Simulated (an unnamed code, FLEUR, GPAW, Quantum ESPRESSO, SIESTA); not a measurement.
# BaB2Rh2 (I4/mmm, 5 atoms in the cell) computed with different codes at matched settings

Self-consistent single point.

```
Ba(BRh)2
1.0
   -1.98441     1.98441     5.82040
    1.98441    -1.98441     5.82040
    1.98441     1.98441    -5.82040
Ba B Rh
1 2 2
Direct
  0.00000   0.00000   0.00000
  0.68320   0.68320   0.00000
  0.31680   0.31680   0.00000
  0.75000   0.25000   0.50000
  0.25000   0.75000   0.50000
```

Shared settings, as the unnamed code writes them: kpoints.mp_grid.grid = 3 3 3; scf.occupations.method = gaussian; scf.occupations.width = 0.0073 Ry. Potentials and cutoffs stand in the table.

```csv
code,model,pressure (GPa),largest force (eV/Å),cutoff
Quantum ESPRESSO,"LDA (PZ), GBRV 1.5 ultrasoft (LDA) pseudopotentials",-11.62,0.148,40 Ry
unnamed code,"LDA (PW92), PAW files made with PBE",-11.41,0.171,default
GPAW,"LDA (Perdew-Wang 92), GPAW PAW datasets LDA (gpaw-data 1.0.1)",–,0.159,900 eV
SIESTA,"LDA PW92, numerical atomic orbitals DZP, PseudoDojo LDA standard norm-conserving potentials (rewritten from UPF to PSML)",-7.09,0.124,grid 400 Ry
FLEUR,"LDA (Perdew-Zunger), all-electron FLAPW (FLEUR), scalar-relativistic valence",–,0.145,Kmax 4.5 1/bohr
```

A dash marks a value that a program does not give, or that is left out as unsure.

On the unnamed code's run: spin polarisation is off.

The spread over the programs that give each value: pressure within 4.53 GPa; largest force within 0.047 eV/Å.

SIESTA uses small atom-centred bases, whose incompleteness enters pressures, forces and empty levels differently from a plane-wave cutoff. FLEUR treats all electrons, but the usual bases taken here (sphere radii, linearisation, local orbitals, empty states) were not tested for convergence, so the values are no reference for the others. The unnamed code's pressure is given at a fixed set of plane waves, as the other plane-wave codes print theirs; with its correction for the finite basis it is -11.34 GPa. The pressure of GPAW is left out: its cutoff lies under the one at which its stress was checked. The same LDA comes in different parametrisations, which differ slightly. In the pressure, SIESTA (by 4.42) lies more than 1 GPa from the median of the plane-wave programs.

On the base mesh (9 9 9) the same programs gave: the unnamed code pressure -11.03 GPa, largest force 0.619 eV/Å; Quantum ESPRESSO pressure -11.26 GPa; SIESTA pressure -7.41 GPa.

The 3 3 3 mesh is far too coarse for the forces: the unnamed code's largest force is 0.171 eV/Å on it and 0.619 eV/Å on the base mesh. The table compares the programs at equal settings, and its forces are not those of the converged crystal.

The starting cell comes from a database of computed structures (which also holds hypothetical and non-ambient phases and stackings), without a prior relaxation at this level. Its lattice was rescaled by a random factor within 2.5 % of one.

Keys are those of the unnamed code.
